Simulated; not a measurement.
A bare Co wire along [0001], 31 atoms a period, stretched and compressed along its axis from its relaxed period of 3.932 Å, atoms relaxed at each length.

Level of theory: PBE (plane waves to 420 eV, PAW). Mesh 1×1×16. Collinear spin, started with parallel moments, and moments remain. One-dimensional cell, images about 11 Å apart. An idealised model, cut from the bulk lattice. Only distortions within the start's symmetry and period were free. No Hubbard term is applied. Fermi–Dirac width 0.05 eV. Buckling under compression is shut out by symmetry and the short period. Energies are free energies at a Fermi–Dirac width of 0.05 eV, from the unstrained cell.

```json
[
 {"strain (%)": "-3.0", "energy (meV a period)": "…", "axial force (nN)": "…"},
 {"strain (%)": "-1.5", "energy (meV a period)": "…", "axial force (nN)": "…"},
 {"strain (%)": "0.0", "energy (meV a period)": "0", "axial force (nN)": "-0.03"},
 {"strain (%)": "+1.5", "energy (meV a period)": "+61", "axial force (nN)": "+3.27"},
 {"strain (%)": "+3.0", "energy (meV a period)": "+236", "axial force (nN)": "+6.19"},
 {"strain (%)": "+6.0", "energy (meV a period)": "+891", "axial force (nN)": "+11.52"}
]
```

Q: Some entries are withheld; supply them.

A: 
- -3.0, energy (meV a period): +262
- -3.0, axial force (nN): -7.17
- -1.5, energy (meV a period): +65
- -1.5, axial force (nN): -3.56
